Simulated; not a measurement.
The slab is Si(100) 2x1 dimer surface, one row of 4 dimers, 5 layers, bottom layer H-capped and fixed, every top atom capped by H; cell 7.7 x 15.3 Å; about 5 Å thick over the host's atoms, 24 atoms held; the lower dihydride is canted and the layers over it are shifted sideways by a few tenths of an Å, alike in all states. Computed with PBE-D3(BJ) (plane waves to 420 eV, PAW). k mesh 2 x 1 x 1. The slab states were run without spin polarisation. Slab thickness, cell and mesh are as stated and are not converged limits. No zero-point or entropy terms are included. Each state was relaxed from one prepared geometry.

One SiH2 a cell is brought to Si(100)-2x1:H. It ends midway between two Si-H groups, with both Si-H bonds intact: this is a state before insertion into an Si-H bond, not the inserted product. The arrangement is mirror-symmetric and was not tested for being a true minimum. Relaxed result near the molecule:

```
atom    x (Å)  y (Å)  z (Å)
------  -----  -----  -----
Si(32)  9.272  8.309  7.587
Si(34)  4.145  8.309  7.586
H(60)   4.589  8.300  9.056
H(61)   8.829  8.299  9.057
Si(b0)  6.708  8.299  8.549
H(b1)   6.709  9.482  9.507
H(b2)   6.709  7.145  9.542
```

Task: What is the adsorption energy against the free SiH2 and the slab before, and how much of it is dispersion?

Result: -1.54 eV (negative: bound); the D3 term gives -0.45 eV of it. Its closest contacts to the rest of the cell: Si(b0)...H(60) 2.18 Å, Si(b0)...H(61) 2.18 Å, H(b2)...H(61) 2.46 Å.
